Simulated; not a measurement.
Functionals compared on the (000-1) surface of wurtzite ZnO, O-terminated, Cl on every top atom (bottom of the slab: 2 H on 4 bottom sites), in the program (plane waves, PAW). The structure was relaxed with PBE; the other rows are single points on it. Cutoff 420 eV (500 eV for r2SCAN).

Set-up: 46 atoms, 14.5 Å thick at the start with caps and adatoms; mesh 4x4x1; 0.025 eV smearing; dipole correction on; 8 atoms held, the rest relaxed; held to the start's symmetry, so lower structures may exist; no spin (no spin-polarised run to compare, though such a face may carry moments), no spin-orbit, no U. The slab shows no gap over 0.04 eV on its mesh. It is one candidate, not shown to be the stable structure of the face. These notes are the PBE run's.

```csv
functional,work function of the top face (eV),rough cost of the single point
PBE,5.68,–
r2SCAN,5.76,around 8 core-minutes (rough)
```

The program is a code for electronic structure.
